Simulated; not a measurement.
Base system: TeO2 (space group P4_12_12, No. 92, within 0.01 Å; a = 4.996 Å, b = 4.999 Å, c = 7.653 Å). Axes: x, y, z lie along a, b, c of the conventional cell.

(Cell as relaxed with PBE from an orthorhombic P2_12_12_1 start.)

Levels (PAW, earlier PAW set): PBE (420 eV, no SOC); r2SCAN (500 eV, scalar-relativistic without spin-orbit coupling).

Each level relaxes its own structure.

```csv
base,PBE,r2SCAN
volume per atom,15.93 Å³,15.08 Å³
band gap,2.90 eV,3.52 eV
```

The change: the cell is stretched by 2.56 % along y with no lateral relaxation; the atoms relax in the strained cell.

```csv
quantity,PBE,r2SCAN
band gap,2.78 eV,3.44 eV
largest internal atomic displacement,0.040 Å,0.052 Å
smallest direct gap,2.92 eV,3.51 eV
```

PBE's band gap lies 0.66 eV below r2SCAN's; PBE's largest internal atomic displacement lies 0.012 Å below r2SCAN's; PBE's smallest direct gap lies 0.599 eV below r2SCAN's. Neither level is exact; r2SCAN is the comparison here, not a measurement.

Spin-orbit coupling, missing from the scalar runs, can matter with Te. No phonon test of stability was made.
